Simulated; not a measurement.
The reference is TiO2 in the rutile structure (space group P4_2/mnm, No. 136; a = 4.591 Å, c = 2.939 Å).

Perturbation: cell and atoms relaxed at a pressure of 1.5 GPa.

Levels (PAW): PBEsol (420 eV, no spin-orbit coupling); r2SCAN (500 eV, no spin-orbit coupling); HSE06 (420 eV, without spin-orbit coupling).

At the geometry relaxed with PBEsol, these levels gave the following band gaps, in shuffled order: (a) 3.41 eV, (b) 2.25 eV, (c) 1.87 eV.

Q: Match each gap to its level.

A: (a) HSE06; (b) r2SCAN; (c) PBEsol.

Single points use the geometry relaxed with PBEsol. Load acts through the strain it causes; cell and atoms are relaxed under it. No phonon test of stability was made. All final runs are without spin polarisation.
